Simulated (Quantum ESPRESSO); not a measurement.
**A self-consistent single point of Lu₂AlCo₃ (R3m, 6 atoms in the cell) with Quantum ESPRESSO**

Method of the run: LDA (PZ), PSlibrary ultrasoft (LDA) pseudopotentials (plane waves; Quantum ESPRESSO).

Input as run:

```fortran
&CONTROL
   calculation = 'scf'
   prefix = 'pwscf'
   outdir = './work'
   pseudo_dir = './'
   tprnfor = .true.
   tstress = .true.
/
&SYSTEM
   ibrav = 0
   celldm(1) = 9.1219189881
   nat = 6
   ntyp = 3
   ecutwfc = 55
   ecutrho = 440
   occupations = 'smearing'
   smearing = 'fd'
   degauss = 0.0073499
/
&ELECTRONS
   conv_thr = 1.0d-9
   mixing_beta = 0.4
/
ATOMIC_SPECIES
Lu   174.9668  Lu.pz-spdn-rrkjus_psl.1.0.0.UPF
Al    26.9815  Al.pz-n-rrkjus_psl.1.0.0.UPF
Co    58.9332  Co.pz-n-rrkjus_psl.1.0.0.UPF
ATOMIC_POSITIONS {crystal}
Lu    0.3755530000    0.3755530000    0.3755530000
Lu    0.6288470000    0.6288470000    0.6288470000
Al    0.0000000000    0.0000000000    0.0000000000
Co    0.5000000000    0.0000000000    0.0000000000
Co    0.0000000000    0.5000000000    0.0000000000
Co    0.0000000000    0.0000000000    0.5000000000
K_POINTS {automatic}
4 4 4  0 0 0
CELL_PARAMETERS {alat}
   0.5367773606     0.3099085536     0.7847462988
  -0.5367773606     0.3099085536     0.7847462988
   0.0000000000    -0.6198171073     0.7847462988
```

Log, with long lists cut:

```
     file Lu.pz-spdn-rrkjus_psl.1.0.0.UPF: wavefunction(s)  5P renormalized
     file Co.pz-n-rrkjus_psl.1.0.0.UPF: wavefunction(s)  3D renormalized
     Message from routine setup:
     using ibrav=0 with symmetry is DISCOURAGED, use correct ibrav instead
     G-vector sticks info
     --------------------
     sticks:   dense  smooth     PW     G-vecs:    dense   smooth      PW
     Sum        2647    1327    387                92735    32799    5197

     bravais-lattice index     =            0
     lattice parameter (alat)  =       9.1219  a.u.
     unit-cell volume          =     594.5206 (a.u.)^3
     number of atoms/cell      =            6
     number of atomic types    =            3
     number of electrons       =        52.00
     number of Kohn-Sham states=           31
     kinetic-energy cutoff     =      55.0000  Ry
     charge density cutoff     =     440.0000  Ry
     scf convergence threshold =      1.0E-09
     mixing beta               =       0.4000
     number of iterations used =            8  plain     mixing
     Exchange-correlation= LDA
                           (   1   1   0   0   0   0   0)

     crystal axes: (cart. coord. in units of alat)
               a(1) = (   0.536777   0.309909   0.784746 )
               a(2) = (  -0.536777   0.309909   0.784746 )
               a(3) = (   0.000000  -0.619817   0.784746 )

     reciprocal axes: (cart. coord. in units 2 pi/alat)
               b(1) = (  0.931485  0.537793  0.424766 )
               b(2) = ( -0.931485  0.537793  0.424766 )
               b(3) = (  0.000000 -1.075586  0.424766 )

     ./Lu.pz-spdn-rrkjus_psl.1.0.0.UPF
     Pseudo is Ultrasoft + core correction, Zval = 11.0
     Using radial grid of 1271 points,  6 beta functions with:
     Q(r) pseudized with 0 coefficients

     ./Al.pz-n-rrkjus_psl.1.0.0.UPF
     Pseudo is Ultrasoft + core correction, Zval =  3.0
     Using radial grid of 1135 points,  6 beta functions with:
     Q(r) pseudized with 0 coefficients

     ./Co.pz-n-rrkjus_psl.1.0.0.UPF
     Pseudo is Ultrasoft + core correction, Zval =  9.0
     Using radial grid of 1193 points,  6 beta functions with:
     Q(r) pseudized with 0 coefficients

     atomic species   valence    mass     pseudopotential
     Lu               11.00   174.96680     Lu( 1.00)
     Al                3.00    26.98150     Al( 1.00)
     Co                9.00    58.93320     Co( 1.00)

      6 Sym. Ops. (no inversion) found

   Cartesian axes

     site n.     atom                  positions (alat units)
         1        Lu     tau(   1) = (   0.0000000  -0.0000000   0.8841415  )
         2        Lu     tau(   2) = (   0.0000000  -0.0000000   1.4804561  )
         3        Al     tau(   3) = (   0.0000000   0.0000000   0.0000000  )
         4        Co     tau(   4) = (   0.2683887   0.1549543   0.3923731  )
         5        Co     tau(   5) = (  -0.2683887   0.1549543   0.3923731  )
         6        Co     tau(   6) = (   0.0000000  -0.3099086   0.3923731  )

     number of k points=    13  Fermi-Dirac smearing, width (Ry)=  0.0073
                       cart. coord. in units 2pi/alat
        k(    1) = (   0.0000000   0.0000000   0.0000000), wk =   0.0312500
        k(    2) = (   0.0000000  -0.2688965   0.1061914), wk =   0.1875000
        k(    3) = (   0.0000000   0.5377931  -0.2123829), wk =   0.0937500
   [... 10 lines left out ...]

     Dense  grid:    92735 G-vectors     FFT dimensions: (  64,  64,  64)

     Smooth grid:    32799 G-vectors     FFT dimensions: (  45,  45,  45)

     Initial potential from superposition of free atoms

     starting charge      51.9692, renormalised to      52.0000

     Self-consistent Calculation

     iteration #  1     ecut=    55.00 Ry     beta= 0.40
     Davidson diagonalization with overlap
     ethr =  1.00E-02,  avg # of iterations =  2.0

     total energy              =    -481.82589852 Ry
     estimated scf accuracy    <       1.82712956 Ry

     iteration #  2     ecut=    55.00 Ry     beta= 0.40
     Davidson diagonalization with overlap
     ethr =  3.51E-03,  avg # of iterations =  7.0

     total energy              =    -481.00502045 Ry
     estimated scf accuracy    <      27.95587448 Ry

     iteration #  3     ecut=    55.00 Ry     beta= 0.40
     Davidson diagonalization with overlap
     ethr =  3.51E-03,  avg # of iterations =  4.7

     total energy              =    -482.73304213 Ry
     estimated scf accuracy    <       0.17245452 Ry

   [... 15 blocks of this kind left out ...]

     iteration # 19     ecut=    55.00 Ry     beta= 0.40
     Davidson diagonalization with overlap
     ethr =  1.14E-10,  avg # of iterations =  3.9

     total energy              =    -482.78158886 Ry
     estimated scf accuracy    <       0.00000002 Ry

     iteration # 20     ecut=    55.00 Ry     beta= 0.40
     Davidson diagonalization with overlap
     ethr =  3.44E-11,  avg # of iterations =  1.4

     End of self-consistent calculation

          k = 0.0000 0.0000 0.0000 (  4121 PWs)   bands (ev):

   -42.2031 -42.0936 -13.3501 -13.1353 -13.1353 -12.8074 -12.8074 -12.6786
     4.3822   9.2145   9.8601  10.2429  10.2429  11.1602  11.1602  11.2304
    11.5146  11.5146  11.7454  11.7454  12.3548  12.3548  12.4727  12.5298
    12.5298  12.5750  12.5838  12.5838  13.5801  13.8205  14.9087

          k = 0.0000-0.2689 0.1062 (  4096 PWs)   bands (ev):

   -42.1945 -42.1021 -13.3632 -13.1573 -13.1497 -12.8031 -12.7840 -12.6640
     5.0214   8.7943   9.8285  10.1736  10.2262  10.7294  11.0422  11.1704
    11.2141  11.5544  11.6040  11.6931  11.8976  11.9897  12.1405  12.4420
    12.6006  12.6239  13.0180  13.2612  13.9527  14.1026  14.8570

   [... 11 blocks of this kind left out ...]

     the Fermi energy is    12.9473 ev

!    total energy              =    -482.78158886 Ry
     estimated scf accuracy    <          1.9E-10 Ry
     smearing contrib. (-TS)   =      -0.01310121 Ry
     internal energy E=F+TS    =    -482.76848765 Ry

     The total energy is F=E-TS. E is the sum of the following terms:
     one-electron contribution =     -48.78036360 Ry
     hartree contribution      =      72.61234428 Ry
     xc contribution           =    -211.02308881 Ry
     ewald contribution        =    -295.57737952 Ry

     convergence has been achieved in  20 iterations

     Forces acting on atoms (cartesian axes, Ry/au):

     atom    1 type  1   force =     0.00000000    0.00000000   -0.01136979
     atom    2 type  1   force =     0.00000000    0.00000000    0.00639279
     atom    3 type  2   force =     0.00000000    0.00000000   -0.00004931
     atom    4 type  3   force =    -0.00124860   -0.00072088    0.00167544
     atom    5 type  3   force =     0.00124860   -0.00072088    0.00167544
     atom    6 type  3   force =     0.00000000    0.00144176    0.00167544

     Total force =     0.013594     Total SCF correction =     0.000005

          total   stress  (Ry/bohr**3)                   (kbar)     P=      -64.07
  -0.00045728   0.00000000   0.00000000          -67.27        0.00        0.00
   0.00000000  -0.00045728  -0.00000000            0.00      -67.27       -0.00
   0.00000000  -0.00000000  -0.00039201            0.00       -0.00      -57.67

   JOB DONE.
```

The run converged in 20 iterations.

The starting cell comes from a database of computed structures (which also holds hypothetical and non-ambient phases and stackings), without a prior relaxation at this level. Its lattice was rescaled by up to half a per cent. One atom was moved a little off its site on purpose. Spin polarisation is off. With a pressure of about -6 GPa the cell is away from its equilibrium volume at this level.

Cost on one core of a shared machine: roughly 3 min.
